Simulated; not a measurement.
Starting geometry of a relaxation of a model of amorphous Ge$_{20}$S$_{40}$Ag$_{12}$, as a machine-learned potential (CHGNet) left it. It is a model cell: composition and starting density were chosen by hand, and all elements were melted together.

```xyz
72
Lattice="12.3409 0.0000 0.0000 0.0000 12.3409 0.0000 0.0000 0.0000 12.3409" Properties=species:S:1:pos:R:3 pbc="T T T"
Ge     4.9722    11.3851     3.6526
Ge    11.4223     4.1268     2.2433
Ge     1.9251     5.9789     8.7251
Ge    11.1284     9.8055     0.7114
Ge     0.4706     3.0733     7.4608
Ge     3.4281     3.9160    11.6086
Ge     8.7119     7.8272     9.6858
Ge    11.6738     1.1755     5.3350
Ge    10.5241     7.0217     1.9734
Ge     6.3232    10.4154    10.8065
Ge    11.4564     0.5163     8.3319
Ge     9.4893     9.3240     6.2082
Ge     4.1936     4.5459     2.7260
Ge     6.9957    10.2930     1.3078
Ge     8.7969     4.1583    11.9298
Ge     6.0992     4.3750     5.7354
Ge     0.9760     8.9583     8.0170
Ge     1.5409    11.6470     3.3920
Ge     1.5775    11.6713    10.5148
Ge     6.5645     4.5413     9.0975
S      7.9614     2.0397    11.9465
S      2.3688     9.6370     9.7758
S      8.2814    10.8937    11.8709
S     11.3765     2.6110     9.0981
S      9.0887     9.7156     8.4628
S      1.0197     0.7859     6.9611
S      5.6898     5.8535     7.5493
S      1.8286    11.4155     1.1410
S     11.6271    11.4304    10.0365
S      7.0536    11.9396     2.9761
S     10.4669     7.2044     5.9571
S      3.8840     3.9641     4.9463
S      1.1268     9.4739     0.8550
S      2.4855     3.9230     7.9743
S      8.3769     7.2167     6.2113
S     10.6063     9.0896     2.9144
S      2.7448     7.4626     7.1677
S      9.9813     0.3958     6.6170
S     12.2456     6.9051     8.7735
S      6.4213     8.1981    10.2901
S      1.5116    10.0029     4.8384
S      2.7466     3.4591     1.3586
S      3.8258     6.6605     2.2109
S      7.5023     8.2126     1.7614
S      3.3734     0.5391     4.0263
S     11.0658     3.8531    12.2839
S      6.3512     4.1733     2.5231
S     11.8547     0.3420     3.3049
S     11.7730     3.4334     5.4970
S     10.4258     7.6277    12.1112
S      5.8431    11.7636     9.1131
S      3.1220     1.8599    10.7510
S      8.7024     4.9183     9.6715
S      9.4778     5.2759     2.8656
S      6.5736     2.7185     7.7236
S      0.2924     6.1913     2.2414
S      5.3198     9.5618     4.8791
S      5.5786     4.6900    11.2146
S      2.4250     5.9154    10.9539
S      4.9783    10.4829     0.2787
Ag     6.0758     6.3612     0.8588
Ag     3.2161     8.6233     3.6280
Ag     5.6286    10.5753     7.0380
Ag    12.2087     5.8989    11.2638
Ag     0.4096     7.8383     4.1756
Ag     7.2535     7.9551     4.1508
Ag     2.6301     6.1084     4.7846
Ag     4.6480     8.2457     8.5623
Ag     4.4683     1.8494     8.6872
Ag     6.7098     1.8238     1.9090
Ag     7.6400     1.1741     9.6207
Ag     5.4794     1.7586    11.6086
```

Computed with PBE-D3(BJ), scalar-relativistic without spin-orbit coupling (plane waves to 420 eV, PAW). Sampling: one k-point at (1/4, 1/4, 1/4); Fermi-Dirac width 0.05 eV; no spin polarisation. The cell may change its volume and shape.

Cut-offs for bonds: Ge-Ge 2.85 Å, Ge-S 2.72 Å, Ge-Ag 3.18 Å, S-S 2.39 Å, S-Ag 3.08 Å, Ag-Ag 3.40 Å.

### Question
What does the relaxation do?

### Answer
The energy falls by 97 meV/atom in 44 steps, and the largest force component goes from 1.08 to 0.024 eV/Å. The calculation finished and met its thresholds. The volume changes by -8.3 %, to 1723.3 Å³ (the energy change holds a step of up to some meV/atom where a fresh plane-wave basis is taken at the new cell). Stress components of up to 0.0 GPa stay. Mean coordination at one set of cut-offs (metal atoms count anions alone where O, N, F or Cl are present): Ge 3.55 to 3.60, S 2.83 to 2.95, Ag 4.83 to 5.00.

### Question
How do the atoms move (Å, apart from the cell's own change and a common shift)?

### Answer

| atom | dx | dy | dz |
|---|---|---|---|
| Ag65 | 1.73 | 0.65 | -1.11 |
| Ag63 | -1.85 | 0.50 | -0.42 |
| Ag62 | 1.29 | -1.15 | 0.91 |
| Ag61 | -0.13 | 1.54 | -1.10 |
| S39 | -0.83 | -1.56 | 0.30 |
| Ge2 | -1.41 | 0.32 | 1.03 |
| Ag67 | -1.54 | -0.07 | 0.05 |
| S25 | 1.02 | -0.45 | -0.95 |
| S54 | -0.57 | 1.09 | -0.53 |
| Ge12 | -0.04 | -1.04 | -0.84 |
| Ag64 | -0.42 | -1.15 | 0.55 |
| S46 | -0.80 | -0.46 | 0.96 |
| S50 | 1.25 | 0.41 | 0.17 |
| S23 | 0.16 | 0.42 | -1.23 |
| S32 | 0.09 | 1.25 | -0.08 |
| S35 | 0.10 | -0.76 | 0.98 |
| S51 | -0.21 | 0.16 | -1.15 |
| Ge5 | -0.68 | 0.44 | 0.82 |
| S36 | 0.96 | -0.37 | 0.48 |
| S24 | -0.01 | -0.51 | 1.00 |
| S44 | 0.45 | 0.66 | -0.78 |
| Ge19 | 0.65 | -0.88 | -0.03 |
| Ge10 | 0.06 | 0.34 | -1.01 |
| S56 | -0.32 | -0.89 | 0.47 |
| Ge15 | -0.75 | -0.51 | 0.49 |
| S37 | -0.93 | -0.33 | -0.23 |
| Ge14 | 0.32 | 0.55 | -0.79 |
| S31 | -0.16 | -0.99 | -0.07 |
| Ag71 | 0.76 | 0.48 | -0.34 |
| S40 | 0.09 | 0.46 | -0.83 |
| S53 | -0.31 | 0.25 | 0.84 |
| Ag70 | -0.81 | -0.16 | 0.43 |
| Ag68 | -0.18 | 0.31 | -0.85 |
| S49 | -0.62 | -0.09 | 0.67 |
| S22 | 0.06 | -0.89 | -0.17 |
| Ge16 | 0.28 | 0.84 | 0.18 |
| Ge1 | 0.02 | -0.77 | -0.45 |
| S60 | 0.12 | 0.53 | -0.66 |
| S48 | 0.38 | 0.63 | 0.39 |
| S33 | 0.42 | 0.69 | -0.03 |
| Ag72 | -0.35 | -0.66 | 0.19 |
| S43 | 0.31 | 0.41 | -0.58 |
| S38 | 0.15 | -0.20 | 0.70 |
| S29 | 0.39 | -0.59 | 0.19 |
| S27 | -0.59 | 0.12 | 0.40 |
| Ge11 | 0.33 | -0.20 | 0.60 |
| Ge8 | 0.15 | 0.16 | 0.63 |
| Ge13 | 0.26 | 0.52 | -0.26 |
| S28 | 0.13 | 0.62 | 0.06 |
| Ag66 | 0.18 | 0.20 | -0.56 |
| Ge18 | 0.39 | 0.42 | 0.24 |
| S45 | 0.58 | -0.05 | 0.18 |
| Ge7 | 0.39 | 0.08 | -0.43 |
| S57 | 0.44 | -0.20 | 0.33 |
| S59 | -0.51 | -0.22 | 0.15 |
| Ge3 | -0.46 | -0.33 | -0.01 |
| Ge9 | 0.52 | 0.10 | 0.09 |
| S42 | 0.19 | 0.16 | 0.44 |
| Ge17 | -0.20 | 0.37 | -0.26 |
| S21 | -0.36 | -0.32 | -0.09 |
| S30 | 0.19 | -0.12 | -0.43 |
| S34 | -0.43 | -0.17 | -0.15 |
| S26 | 0.30 | -0.07 | 0.36 |
| S55 | 0.20 | 0.41 | 0.13 |
| S41 | 0.43 | 0.17 | 0.01 |
| S58 | -0.28 | -0.10 | 0.29 |
| S47 | 0.30 | -0.21 | -0.08 |
| Ge4 | 0.08 | 0.19 | 0.26 |
| Ag69 | 0.25 | -0.12 | 0.16 |
| Ge6 | -0.29 | -0.10 | 0.08 |
| Ge20 | -0.12 | 0.15 | 0.23 |
| S52 | -0.25 | 0.10 | 0.11 |
